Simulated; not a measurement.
# BN in the zinc blende structure (space group F-43m, No. 216)

BN has the cubic space group F-43m (No. 216), the zinc blende structure, Pearson symbol cF8. Lattice parameters: a = b = c = 3.6241 Å, α = β = γ = 90.00°. N on 4c sees 4 B at 1.569 Å (tetrahedral). B on 4a has 4 N at 1.569 Å (tetrahedral). (Neighbours: up to the widest gap in distance over summed covalent radii, below 1.35, at either atom.)
(The calculation used a cell of 2 atoms; values per cell refer to that cell.)

Method: PBE (plane waves to 420 eV, PAW, no spin-orbit coupling), earlier PAW set. Γ-centred 16×16×16 mesh, Fermi–Dirac width 0.05 eV.

```json
{
  "volume_per_atom": "5.95 Å³",
  "density": "3.46 g/cm³",
  "band_gap": "4.46 eV, indirect, Γ → X",
  "Electron mass (principal values)": "0.30, 0.30, 0.91 mₑ",
  "Hole mass (degenerate bands, along [100])": "0.50, 0.53, 0.53 mₑ",
  "Lowest conduction-band minima above the VBM": "X along ⟨100⟩ 4.46 eV",
  "total_energy": "-271.140 eV/atom (σ→0; compares only within this code and set-up)"
}
```

Effective masses come from finite differences of ±0.01 Å⁻¹. No phonon test of stability was made.

The program is a code for electronic structure.
